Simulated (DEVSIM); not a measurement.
Device: TiN/AlN/p-GaSb capacitor, at 300 K.

| layer (left to right) | material | thickness (nm) | Na (cm⁻³) |
|---|---|---|---|
| 1 | AlN | 24.0 | - |
| 2 | GaSb | 840 | 5.1e17 |

Metal gate on the left, work function 4.7 eV. Fixed charge at the semiconductor interface 3.2e10 cm⁻² (in units of +e); no interface traps.

The device is made up for the run: typed textbook-type constants, with dimensions and the other settings drawn at random. Values at 300 K.

```tsv
parameter	AlN	GaSb
gap (eV)	6.1	0.726
affinity (eV)	1.9	4.06
permittivity	8.5	15.7
Nc (cm⁻³)	-	2.1e17
Nv (cm⁻³)	-	1.8e19
```

Simulated with DEVSIM: 1D Poisson equation in equilibrium, Boltzmann statistics, complete ionisation; no quantum confinement or tunnelling. Metal contacts follow the ideal Schottky-Mott rule: no Fermi-level pinning, no interface dipoles.

Question: Give the band bending (positive: bands bend down) and minority sheet density.

Answer: 
| Vg (V) | ψs (V) | minority carriers (cm⁻²) |
|---|---|---|
| -1.4 | -0.090 | < 1e8 |
| -0.8 | -0.065 | < 1e8 |
| -0.2 | -0.022 | < 1e8 |
| 0.4 | 0.073 | < 1e8 |
| 1 | 0.266 | < 1e8 |
| 1.6 | 0.530 | 4.2e8 |
